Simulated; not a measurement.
Surface: Si(111) 1x1 surface, 6 top atoms, 3 bilayers, bottom bilayer H-capped and fixed, every top atom capped by F; cell 11.5 x 6.6 Å; about 7 Å thick over the host's atoms, 18 atoms held. Level of theory: PBE-D3(BJ) (plane waves to 420 eV, PAW). Sampling: 1x2x1 k points. The slab states were run without spin polarisation. Slab thickness, cell and mesh are as stated and are not converged limits. Barriers come from a climbing-image nudged elastic band between relaxed ends, or a saddle search from its top (force threshold 0.05 eV/Å), without zero-point or thermal terms. A partial Hessian shows a single imaginary mode at the top, within the atoms moved. The ends were relaxed from one prepared geometry each.

Consider this step: SiH2 inserts into the Si-F bond.

Start:

```
atom    x (Å)  y (Å)   z (Å)
------  -----  -----  ------
Si(17)  5.787  3.321   9.466
Si(18)  5.778  1.098   8.752
Si(19)  3.830  4.452   8.878
F(31)   5.913  3.175  11.153
Si(35)  7.690  4.454   8.753
Si(b0)  5.099  4.965  12.081
H(b1)   3.859  4.467  11.309
H(b2)   5.704  5.550  10.760
```

End:

```
atom    x (Å)  y (Å)   z (Å)
------  -----  -----  ------
Si(17)  5.745  3.341   9.574
Si(18)  5.750  1.143   8.757
Si(19)  3.851  4.435   8.741
F(31)   6.916  2.639  12.527
Si(35)  7.646  4.431   8.751
Si(b0)  5.633  3.412  11.933
H(b1)   4.397  2.711  12.374
H(b2)   5.666  4.832  12.378
```

Task: Give the geometry at the top of the path.

Result: 
| atom | x (Å) | y (Å) | z (Å) |
|---|---|---|---|
| Si(17) | 5.82 | 3.38 | 9.61 |
| Si(18) | 5.76 | 1.14 | 8.80 |
| Si(19) | 3.87 | 4.41 | 8.77 |
| F(31) | 6.42 | 2.76 | 11.20 |
| Si(35) | 7.70 | 4.45 | 8.73 |
| Si(b0) | 5.44 | 4.18 | 12.21 |
| H(b1) | 4.21 | 3.53 | 11.53 |
| H(b2) | 5.81 | 4.86 | 10.81 |
It lies 0.16 eV over the start.

This adsorbed start lies 2.31 eV over the lowest state found with the same atoms, in which SiH2 has already inserted into a Si-F bond.
